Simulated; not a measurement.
The parent structure is AlN in the wurtzite structure (space group P6_3mc, No. 186).

AlN is taken in the hexagonal space group P6₃mc (No. 186), the wurtzite structure, Pearson symbol hP4. Conventional cell: a = b = 3.114 Å, c = 4.983 Å, α = β = 90.00°, γ = 120.00°. Al on 2b is coordinated by 4 N at 1.891–1.904 Å (tetrahedral). N on 2b is surrounded by 4 Al at 1.891–1.904 Å (tetrahedral). (Neighbours: up to the widest gap in distance over summed covalent radii, below 1.35, at either atom; cation-cation and far metal-metal contacts left out.)

The other end (x = 1) is AlAs in the wurtzite structure (space group P6_3mc, No. 186; a model cell, its experimental status unchecked): 22.83 Å³/atom, gap 1.64 eV; this end may not be an ambient phase.

All numbers come from PBEsol (plane waves to 420 eV, PAW, no spin-orbit coupling), earlier PAW set.

As replaces a fraction x of N; each row is one arrangement (x, atoms in the cell, starting space group or random), fully relaxed.

One change was made to it. Results:

The mixing energy is +0.310 eV/atom (against an end that may be hypothetical); the band gap falls by 3.59 eV to 0.51 eV.

What was done to the base?
A. x(As) = 0.667, 12 atoms, P3m1
B. x(As) = 0.333, 12 atoms, P31m
C. x(As) = 0.5, 12 atoms, Cm

B, x(As) = 0.333, 12 atoms, P31m. For comparison, the mixing energy in the other runs: x(As) = 0.5, 12 atoms, Cm gives +0.37 eV/atom; x(As) = 0.667, 12 atoms, P3m1 gives +0.34 eV/atom.

These are small ordered cells, not random alloys; other orderings at the same x differ. No phonon test of stability was made. All final runs are without spin polarisation. This is not the structure that AlAs has at room temperature and ambient pressure.

The program is an electronic-structure code.
